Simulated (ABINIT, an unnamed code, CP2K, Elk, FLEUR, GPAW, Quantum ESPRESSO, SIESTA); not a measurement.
## Code comparison for CsH (Pm-3m, 2 atoms in the cell)

Self-consistent single point.

```
CELL_PARAMETERS angstrom
      3.81459     0.00000     0.00000
      0.00000     3.81459     0.00000
      0.00000     0.00000     3.81459
ATOMIC_POSITIONS crystal
  Cs 0.00000 0.00000 0.00000
  H  0.50000 0.50000 0.50000
```

Shared settings, as the unnamed code writes them: kpoints.mp_grid.grid = 7 7 7; scf.occupations.method = fixed. Potentials and cutoffs stand in the table.

| code | model | pressure (GPa) | gap on the mesh (eV) | cutoff |
|---|---|---|---|---|
| GPAW | PBEsol, GPAW PAW datasets PBEsol (made by gpaw-setup) | -0.82 | 2.879 | 850 eV |
| ABINIT | PBEsol, PAW (JTH v2.0 PBE PAW, files made for PBE) | -0.80 | 2.870 | 816 eV |
| Elk | PBEsol, all-electron FP-LAPW, Elk's shipped species files, default APW+lo basis | – | 2.922 | rgkmax 7 |
| Quantum ESPRESSO | PBEsol, GBRV 1.5 ultrasoft (PBESOL) pseudopotentials | -0.94 | 2.899 | 40 Ry |
| FLEUR | PBEsol, all-electron FLAPW (FLEUR), scalar-relativistic valence | – | 2.897 | Kmax 3.8 1/bohr |
| unnamed code | PBEsol, default PAW files made with PBE | -0.92 | 2.895 | 420 eV |
| SIESTA | GGA PBEsol, numerical atomic orbitals TZP, PseudoDojo PBEsol standard norm-conserving potentials (rewritten from UPF to PSML) | -0.53 | 3.033 | grid 350 Ry |
| CP2K | PBEsol, GPW, DZVP-MOLOPT-SR-GTH basis, GTH-PBE potentials (GTH_POTENTIALS) | -3.13 | 1.394 | grid 500 Ry |

A dash marks a value that a program does not give, or that is left out as unsure.

Gaps are read on the mesh.

The spread over the programs that give each value: pressure within 2.60 GPa; gap on the mesh within 1.639 eV.

SIESTA and CP2K use small atom-centred bases, whose incompleteness enters pressures, forces and empty levels differently from a plane-wave cutoff. Elk and FLEUR treat all electrons, but the usual bases taken here (sphere radii, linearisation, local orbitals, empty states) were not tested for convergence, so the values are no reference for the others. The unnamed code's pressure is given at a fixed set of plane waves, as the other plane-wave codes print theirs. In the pressure, CP2K (by 2.26) lies more than 1 GPa from the median of the plane-wave programs. In the gap, SIESTA (by 0.146) and CP2K (by 1.493) lie more than 0.12 eV from the median of the plane-wave programs.

The starting cell comes from a database of computed structures (which also holds hypothetical and non-ambient phases and stackings), without a prior relaxation at this level. Its lattice was rescaled by a random factor within 2.5 % of one.

Keys are those of the unnamed code.
